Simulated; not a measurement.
A 63-atom cell of Si vacancy + P on the Si site + P on the Si site in silicon, charge 0, off equilibrium (a step of a relaxation). Computed with PBE, PAW (plane waves to 420 eV). 2×2×2 shifted k-points, no spin polarisation. The relaxation began from host sites, with small random moves.

```
63
Lattice="10.940 0.000 0.000 0.000 10.940 0.000 0.000 0.000 10.940" Properties=species:S:1:pos:R:3 pbc="T T T"
Si     0.096     2.702     2.684
P      1.252     1.268     1.264
Si     1.369     4.102     4.098
Si     2.698     0.070     2.707
Si     2.697     2.702     0.072
Si     4.100     1.368     4.105
Si     4.095     4.106     1.368
Si     0.008     0.004     5.476
Si    -0.024     2.670     8.279
Si     1.363     1.343     6.875
Si     1.355     4.063     9.603
Si     2.703    -0.072     8.256
Si     2.722     2.716     5.485
Si     4.050     1.330     9.589
Si     4.098     4.093     6.850
Si     0.007     5.472     0.001
Si    -0.015     8.271     2.654
Si     1.360     6.875     1.342
Si     1.359     9.607     4.069
Si     2.725     5.491     2.723
Si     2.702     8.241    -0.079
Si     4.107     6.850     4.093
Si     4.039     9.604     1.343
Si     0.011     5.470     5.471
Si     0.078     8.250     8.237
Si     1.377     6.841     6.837
P      1.269     9.680     9.682
Si     2.718     5.456     8.226
Si     2.726     8.223     5.450
Si     4.099     6.837     9.576
Si     4.096     9.572     6.838
Si     5.471     0.006     0.005
Si     5.467     2.735     2.737
Si     6.835     1.372     1.372
Si     6.853     4.098     4.105
Si     8.232     0.008     2.709
Si     8.230     2.703     0.006
Si     9.606     1.368     4.074
Si     9.611     4.071     1.369
Si     5.477     0.002     5.472
Si     5.451     2.705     8.232
Si     6.854     1.359     6.856
Si     6.849     4.086     9.587
Si     8.230     0.004     8.241
Si     8.233     2.721     5.472
Si     9.605     1.254     9.688
Si     9.599     4.073     6.865
Si     5.476     5.473     0.001
Si     5.458     8.240     2.708
Si     6.849     6.854     1.361
Si     6.850     9.584     4.092
Si     8.229     5.467     2.723
Si     8.230     8.238    -0.003
Si     9.602     6.862     4.075
Si     9.592     9.667     1.261
Si     5.474     5.468     5.474
Si     5.471     8.205     8.199
Si     6.857     6.839     6.839
Si     6.833     9.572     9.573
Si     8.228     5.468     8.216
Si     8.238     8.216     5.471
Si     9.597     6.862     9.574
Si     9.611     9.577     6.873
```

Which atoms (counted from 1) feel the largest forces, and how much energy is released by the end of this relaxation?


```json
[
 {"atom": "P2", "Fx": "0.37", "Fy": "0.22", "Fz": "0.27", "size (eV/Å)": "0.51"},
 {"atom": "P27", "Fx": "0.14", "Fy": "-0.35", "Fz": "-0.33", "size (eV/Å)": "0.50"},
 {"atom": "Si55", "Fx": "-0.18", "Fy": "0.28", "Fz": "-0.09", "size (eV/Å)": "0.34"}
]
```
Relaxation lowers the energy by 0.19 eV.
